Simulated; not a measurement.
Structures of equal composition on the (111) surface of fcc Pt: a pseudomorphic layer of Re in the host's stacking; a pseudomorphic layer of Re in the other hollow. The slabs share one bottom face, and each structure is named by its start. These are constructed structures in small cells; real faces may alloy, dewet or reconstruct in larger ones, and not all known structures of the face are among them. Slabs of six Pt planes plus the Re layer, Fermi-Dirac smearing of 0.1 eV. Bottom of the slabs: a bare face, its two planes held. Relaxed from the named starts with such symmetry as they have, on meshes of like density; energies extrapolated to zero smearing; no spin-orbit coupling, no U. Spin-polarised runs, if any, are marked in brackets, and their order is one that fits the cell; the others ran without spin.

These are PBE (plane waves to 420 eV, PAW) values and carry that method's errors.

Task: Rank these by energy per 1x1 cell (lowest first), as PBE gives it.

Result: a pseudomorphic layer of Re in the host's stacking (0.000 eV), a pseudomorphic layer of Re in the other hollow (0.092 eV)
